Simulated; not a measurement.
O on the 1x1 (0001) surface of hexagonal WC (cut with top plane W), one in a 2x1 cell, started at the site 'over C at depth 1.4 Å'

These are PBE (plane waves to 420 eV, PAW) values and carry that method's errors.

Model: 15-atom slab, 8.4 Å thick at the start under the adsorbate (thin: gaps and levels are the slab's own), 6x12x1 mesh, Fermi-Dirac 0.1 eV, dipole correction, 6 atoms held, the rest relaxed; start symmetry kept, larger cells not searched; no spin, no spin-orbit, no U, no dispersion correction. At the end it is bonded to 3 W. In PBE it is, or lies within 0.03 eV of, the lowest of the starts that converged.

| Quantity | Result |
|---|---|
| adsorption energy against ½ O2(g) | -4.55 eV |
| work function of the top face | 5.41 eV |
| change of the work function | 0.51 eV |
| change of the step from the bottom to the top vacuum level, against the clean slab | 0.50 eV |
| energy released by relaxation | 1.28 eV |
| height of the binding atom over the mean of the host atoms within 0.3 Å of the top one | 1.211 Å |
| nearest host atoms of the binding atom | W at 2.05 Å, W at 2.09 Å, C at 2.61 Å |
| largest move of a host atom | 0.02 Å |
| cost | very roughly 4 core-minutes |

A negative adsorption energy means that the adsorbate is more stable on the surface than in its reference.
